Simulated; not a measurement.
rock-salt TaN (1 1 0) on tetragonal HfO2 (1 0 0), 4 Al added to 9 surface sites at each interface (film strained to the substrate, faces as cut)

A periodic stack without vacuum, rock-salt TaN (1 1 0) on tetragonal HfO2 (1 0 0), 4 Al added to 9 surface sites at each interface (film strained to the substrate, faces as cut): substrate slab Hf24O48, film N24Ta24Al8, surface cells [[1, -1], [3, 0]] and [[0, -2], [2, -2]], film strained by -0.1 and +3.2 %, faces HfO/HfO and NTa/NTa as cut (like faces can put a slab off its formula).

The start was prepared with a machine-learned potential, and the result is one local minimum, with the in-plane cell held and forces under 0.04 eV/Å; the film can end far from its bulk form.

Method: PBE (plane waves to 420 eV, PAW). Spin–orbit coupling is left out; the runs are not spin-polarised; PBE gaps are too small against experiment. Its k-point mesh 5×3×1, Fermi–Dirac width 0.05 eV.

```
Quantity                                                                                   Result
--------------------------------------------------------------------------------  ---------------
interface area                                                                            56.9 Å²
period                                                                                    29.03 Å
gaps between the outermost planes at the two interfaces                           1.12 and 1.34 Å
Al–Hf contacts across the interfaces within 1.22 times the sum of covalent radii   9, mean 3.18 Å
Al–O contacts across the interfaces within 1.22 times the sum of covalent radii    5, mean 1.84 Å
```

```
CELL_PARAMETERS angstrom
      6.37979     0.00000    -0.02430
      6.10888     8.92199    -0.05469
      0.22959     0.39374    29.02681
ATOMIC_POSITIONS crystal
  Hf 0.69390 0.24231 0.04708
  Hf 0.66897 0.61876 0.04286
  Hf 0.63563 0.95087 0.04759
  Hf 0.17010 0.93102 0.09635
  Hf 0.10716 0.29870 0.09451
  Hf 0.18413 0.61329 0.08924
  O  0.89551 0.01344 0.04300
  O  0.82772 0.38784 0.04357
  O  0.88735 0.71763 0.02497
  O  0.40481 0.19919 0.05017
  O  0.35448 0.60760 0.02534
  O  0.41788 0.85811 0.04241
  O  0.95699 0.16865 0.10066
  O  0.96402 0.52841 0.09031
  O  0.93665 0.83841 0.10691
  O  0.46380 0.38760 0.09787
  O  0.45594 0.67525 0.10336
  O  0.42877 0.00520 0.10850
  Hf 0.58317 0.31126 0.16665
  Hf 0.56472 0.63395 0.17499
  Hf 0.63464 0.94368 0.16755
  Hf 0.04466 0.99076 0.22287
  Hf 0.09866 0.30010 0.21702
  Hf 0.07664 0.62862 0.22567
  O  0.76520 0.07763 0.16796
  O  0.79708 0.40876 0.15970
  O  0.77768 0.72192 0.17522
  O  0.28295 0.27422 0.15676
  O  0.28228 0.57059 0.16441
  O  0.27309 0.87699 0.16791
  O  0.87978 0.21673 0.22004
  O  0.86949 0.52446 0.23457
  O  0.89010 0.86383 0.22880
  O  0.37576 0.37144 0.22808
  O  0.37530 0.67160 0.23562
  O  0.38157 0.04921 0.22043
  Hf 0.51336 0.31532 0.29694
  Hf 0.57867 0.62474 0.29464
  Hf 0.53573 0.98821 0.28957
  Hf 0.04508 0.97989 0.34425
  Hf 0.03263 0.30604 0.35163
  Hf 0.00119 0.66925 0.34835
  O  0.74068 0.09015 0.28405
  O  0.72595 0.40212 0.30247
  O  0.72293 0.75311 0.29163
  O  0.22689 0.24238 0.28735
  O  0.22110 0.55473 0.29470
  O  0.24028 0.93692 0.28468
  O  0.83323 0.20041 0.36221
  O  0.85016 0.54114 0.35340
  O  0.83047 0.89506 0.34429
  O  0.35331 0.32245 0.35777
  O  0.33072 0.71803 0.34968
  O  0.33140 0.05260 0.35321
  Hf 0.52452 0.30684 0.42045
  Hf 0.50128 0.66003 0.41746
  Hf 0.45489 0.99628 0.42151
  Hf 0.99108 0.97143 0.47398
  Hf 0.95338 0.34151 0.47722
  Hf 0.00548 0.65013 0.46583
  O  0.68800 0.06804 0.42734
  O  0.68700 0.42992 0.41705
  O  0.71291 0.76409 0.41259
  O  0.19651 0.24159 0.42503
  O  0.21023 0.56681 0.40716
  O  0.19744 0.92210 0.41064
  O  0.82321 0.21015 0.46946
  O  0.77930 0.56951 0.47371
  O  0.78848 0.86765 0.49420
  O  0.28900 0.41721 0.48210
  O  0.24530 0.72949 0.46917
  O  0.31094 0.98571 0.48418
  N  0.32519 0.19076 0.62226
  N  0.88176 0.17567 0.61902
  N  0.35651 0.67794 0.61022
  N  0.84866 0.68843 0.61784
  N  0.37222 0.41853 0.67040
  N  0.86706 0.42584 0.67278
  N  0.36540 0.92686 0.67202
  N  0.88816 0.92184 0.67271
  N  0.81073 0.19441 0.72129
  N  0.35888 0.19210 0.72297
  N  0.83592 0.69172 0.72288
  N  0.34347 0.69257 0.72558
  N  0.85816 0.41913 0.77688
  N  0.40931 0.41356 0.77901
  N  0.88924 0.91243 0.77678
  N  0.38587 0.91847 0.77743
  N  0.34448 0.18608 0.82560
  N  0.85740 0.18694 0.82864
  N  0.34329 0.68146 0.82934
  N  0.86130 0.68567 0.82976
  N  0.34512 0.42594 0.87992
  N  0.88253 0.42588 0.88066
  N  0.38221 0.91875 0.88317
  N  0.87703 0.92148 0.88689
  Ta 0.61165 0.16915 0.66305
  Ta 0.10447 0.17461 0.67638
  Ta 0.59504 0.67549 0.66764
  Ta 0.11374 0.67844 0.66768
  Ta 0.07541 0.46075 0.62268
  Ta 0.58233 0.45411 0.61989
  Ta 0.14696 0.90058 0.62057
  Ta 0.62356 0.92013 0.62306
  Ta 0.09867 0.17315 0.77203
  Ta 0.61885 0.16628 0.77704
  Ta 0.11359 0.66042 0.77535
  Ta 0.61568 0.66675 0.77781
  Ta 0.60519 0.44047 0.72336
  Ta 0.12128 0.43679 0.72760
  Ta 0.61002 0.94398 0.72464
  Ta 0.10756 0.94734 0.72587
  Ta 0.63864 0.15292 0.87817
  Ta 0.14474 0.15265 0.87843
  Ta 0.60776 0.68837 0.87628
  Ta 0.09673 0.69585 0.88282
  Ta 0.11092 0.43508 0.82426
  Ta 0.60373 0.43882 0.84058
  Ta 0.11887 0.92785 0.83352
  Ta 0.62363 0.93584 0.83223
  Al 0.50459 0.96128 0.53283
  Al 0.36715 0.35728 0.54253
  Al 0.76832 0.09978 0.56575
  Al 0.07143 0.23635 0.57472
  Al 0.11061 0.43044 0.92605
  Al 0.86545 0.18534 0.95465
  Al 0.13244 0.65050 0.97870
  Al 0.42178 0.10072 0.95798
```
